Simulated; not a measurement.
Base system: Ti in the hcp (Mg type) structure (space group P6_3/mmc, No. 194; relaxed with 0.1 eV smearing).

```yaml
crystal:
  lattice:
    - [2.93978, 0.00000, 0.00000]
    - [-1.46989, 2.54593, 0.00000]
    - [0.00000, 0.00000, 4.65400]
  atoms:
    - { symbol: Ti, position: [0.33333, 0.66667, 0.75000] }
    - { symbol: Ti, position: [0.66667, 0.33333, 0.25000] }
```

Cartesian axes are those of the cell as printed.

Method: PBE (PAW, no spin-orbit coupling).

Before the change:

The shortest interatomic distance is 2.880 Å.

It is then changed as follows: the symmetric strain tensor [-0.0224 -0.0034 0.0049; -0.0034 0.0050 -0.0045; 0.0049 -0.0045 0.0019], atoms relaxed at fixed cell.

### Question
Predict the new stress, largest internal atomic displacement, shortest interatomic distance and energy relative to the base.

### Answer
The stress (xx, yy, zz, yz, xz, xy; compression positive) is (3.3, 1.1, 0.9, 0.3, -0.4, 0.2) GPa; the largest internal atomic displacement amounts to 0.030 Å; the shortest interatomic distance decreases by 0.037 Å to 2.843 Å; the energy rises by 3.9 meV/atom.

No phonon test of stability was made. The final runs are not spin-polarised.
